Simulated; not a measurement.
We consider cubic perovskite RbMnF3, described by PBEsol-D3(BJ) (plane waves, PAW).

Numerical settings: plane-wave cutoff 520 eV, 8×8×8 k mesh, Fermi–Dirac smearing 0.01 eV, spin-polarised start, scalar-relativistic PAW data made under PBE.

The cell is scaled about its equilibrium volume:

| V (Å³/atom) | P (GPa) | direct gap at Γ (eV) | smallest gap on the k mesh (eV) |
|---|---|---|---|
| 13.881 | 5.23 | 3.372 | 1.110 |
| 14.177 | 3.28 | 3.433 | 1.223 |
| 14.472 | 1.54 | 3.482 | 1.321 |
| 14.767 | 0.00 | 3.457 | 1.343 |
| 15.063 | -1.38 | 3.436 | 1.366 |
| 15.358 | -2.61 | 3.418 | 1.390 |
| 15.653 | -3.71 | 3.402 | 1.414 |

The fundamental gap (1.34 eV at the equilibrium volume, with added k points) lies elsewhere than Γ–Γ.

Note: the five-atom cell was run ferromagnetic (5 μB per cell), whereas real RbMnF3 is a G-type antiferromagnet, so the gaps are those of the ferromagnetic state; the relaxation could not lower the start's symmetry, so the cell can be a saddle point above a distorted one.

Spin–orbit coupling is not included.
